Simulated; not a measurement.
# ZnS, response to strain

The reference is ZnS in the wurtzite structure (space group P6_3mc, No. 186; a = 3.845 Å, c = 6.306 Å). Axes: x lies along a and z along c of the hexagonal cell.

Strains are applied to the cell and any free atomic positions relax; under biaxial strain the out-of-plane vector relaxes too; under stress the whole cell relaxes.

Level of theory: PBE (PAW; 420 eV plane waves; scalar-relativistic without spin-orbit coupling).

Notes on the quantities. energy relative to the base: free energy F.

```csv
variant,energy relative to the base,band gap,shortest interatomic distance
base,0 meV/atom,2.08 eV,2.357 Å
"biaxial strain +1.14 %, plane normal [001], relaxed out of plane",–,2.04 eV,2.365 Å
isotropic strain −1.36 %,+7.6 meV/atom,2.26 eV,2.325 Å
uniaxial strain ε_xx = +1.40 %,+1.4 meV/atom,2.01 eV,2.364 Å
uniaxial strain ε_yy = −0.68 %,+0.3 meV/atom,2.08 eV,2.350 Å
uniaxial strain ε_zz = +3.61 %,+11 meV/atom,1.82 eV,2.377 Å
"uniaxial stress, 3 GPa compression along z",+4.8 meV/atom,2.14 eV,2.338 Å
tensor shear ε_yz = +3.50 %,+8.5 meV/atom,1.95 eV,2.346 Å
tensor shear ε_yz = +3.54 %,+8.7 meV/atom,1.95 eV,2.345 Å
"uniaxial stress, 2 GPa compression along x",+2.7 meV/atom,2.02 eV,2.345 Å
```

Stability under load was not tested beyond the relaxation.
